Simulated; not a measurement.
Start of a relaxation of zinc-blende InP (1 1 1) on germanium (1 1 1) (film strained to the substrate, started from cuts of the bulks and a machine-learned relaxation; slabs Ge8 and In4P4, which can lie off the formulas), prepared with a machine-learned potential:

```xyz
16
Lattice="4.0729 0.0000 -0.0091 -2.0365 3.5273 0.0457 0.4499 0.0162 27.5777" Properties=species:S:1:pos:R:3 pbc="T T T"
Ge     1.9748     3.4446     2.1669
Ge     1.9729     1.1200     1.3008
Ge    -0.0109     1.8484     5.4779
Ge     2.0214     3.0502     4.6489
Ge     2.0192     0.6796     8.7815
Ge    -0.0187     1.8610     7.9711
Ge     2.0279     3.1700    12.1868
Ge     2.0253     0.8304    11.2588
In     0.1600     2.8721    14.7536
In     2.2119     1.8656    18.2902
In     0.1775     0.7045    21.8741
In     0.2086     2.6187    25.5044
P      2.2124     1.6968    15.7161
P      0.1777     0.6603    19.2826
P      0.1814     3.0080    22.9259
P      2.2489     1.4193    26.4847
```

Level of theory: PBE (plane waves to 420 eV, PAW). Scalar-relativistic, without spin–orbit coupling; the runs are not spin-polarised. Its k-point mesh 7×7×1, Fermi–Dirac width 0.05 eV.

Held fixed: cell quantities a, b, gamma; free forces relaxed under 0.04 eV/Å.

Question: What does it relax into, and how much energy is released?

Answer: The energy falls by 0.988 eV, and the end has space group P1.

```xyz
16
Lattice="4.0715 -0.0023 0.1088 -2.0364 3.5273 0.0432 1.2478 0.4595 27.4313" Properties=species:S:1:pos:R:3 pbc="T T T"
Ge     1.8235     3.5480     2.1781
Ge     1.8460     1.2194     1.3053
Ge    -0.3064     2.2864     5.4119
Ge     1.7514     3.4832     4.6722
Ge     1.6329     1.0229     8.7615
Ge    -0.3799     2.2224     7.9040
Ge     1.5347     3.2866    12.1710
Ge     1.5594     0.9591    11.2533
In     1.4555     3.2206    14.8505
In     3.3841     1.9512    18.3923
In     1.2489     0.6888    21.8107
In     1.1614     2.9378    25.3831
P      3.4645     2.0171    15.8493
P      1.3230     0.7504    19.2697
P      1.2240     3.0118    22.8426
P      3.1716     1.7344    26.3661
```
